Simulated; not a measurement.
MgSe, thickness series

Base system: MgSe in the rock salt structure (space group Fm-3m, No. 225; a = 5.472 Å). Axes: x, y, z lie along the cube axes.

Free-standing slabs (2 atom(s) a layer) normal to the z axis with 15 Å of vacuum; in-plane cell held at bulk.

Calculations: unnamed code, r2SCAN, PAW, cutoff 500 eV, without spin-orbit coupling.

Notes on the quantities. excess energy per area of both faces: slab less bulk energy over the cell's area: twice a surface energy.

```tsv
case	smallest direct gap	gap character	excess energy per area of both faces	band gap
base	3.44 eV	–	–	2.48 eV
1 layer	–	___	–	1.97 eV
2 layers	3.29 eV	indirect, k = (0, 1/3, 0) in the run's primitive reciprocal basis → M	___	3.10 eV
3 layers	3.05 eV	indirect, Γ–X (50 % along) → M	0.83 J/m²	2.53 eV
4 layers	3.04 eV	___	0.78 J/m²	2.70 eV
5 layers	2.87 eV	indirect, Γ → M	0.80 J/m²	___
6 layers	2.79 eV	indirect, Γ → M	0.79 J/m²	2.55 eV
7 layers	2.72 eV	indirect, Γ → M	0.79 J/m²	2.45 eV
```

**Question.** Fill in the withheld entries from the trend.

**Answer.** 
- 1 layer, gap character: direct at M
- 2 layers, excess energy per area of both faces: 0.69 J/m²
- 4 layers, gap character: indirect, Γ–X (29 % along) → M
- 5 layers, band gap: 2.49 eV

The excess energy carries the mismatch between the slab's and the bulk's meshes. Stability against distortions was not tested. k-point labels follow each cell's own Brillouin zone.
